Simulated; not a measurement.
Cost and result by functional for the adsorption energy of NH2 on the 1x1 (0001) surface of hexagonal WC (cut with top plane W), one in a 2x2 cell, started at the site 'over C at depth 1.4 Å', in the program (plane waves, PAW). Single points on the PBE structure, on one kind of machine; costs are rough ratios of the slab run's core time (references not counted) to the cheapest single point. r2SCAN's cost holds its higher cutoff (500 against 420 eV). Differences are taken against r2SCAN for comparison alone: no measured value is at hand, so the table doesn't rank accuracy.

Host crystal: hexagonal WC, a metal or without a clear band gap (PBE).

Model: 31-atom slab, 8.4 Å thick at the start under the adsorbate (thin: gaps and levels are the slab's own), 6x6x1 mesh, Fermi-Dirac 0.1 eV, dipole correction, 12 atoms held, the rest relaxed; start symmetry kept, larger cells not searched; no spin, no spin-orbit, no U, no dispersion correction. At the end it is bonded to 3 W. In PBE it is, or lies within 0.03 eV of, the lowest of the starts that converged. These notes are the PBE run's. Adsorption energies are against NH3(g) − ½ H2(g). A negative adsorption energy means that the adsorbate is more stable on the surface than in its reference.

```csv
functional,relative cost,adsorption energy (eV),less r2SCAN (eV)
RPBE,1,-0.60,0.59
r2SCAN,2,-1.19,0.00
PBE (the relaxed run's value),–,-0.92,0.27
```

The values span 0.59 eV, while the single points' costs differ by a factor of roughly 2. Differences are of unrounded values.

The program is a quantum-chemistry and plane-wave code.
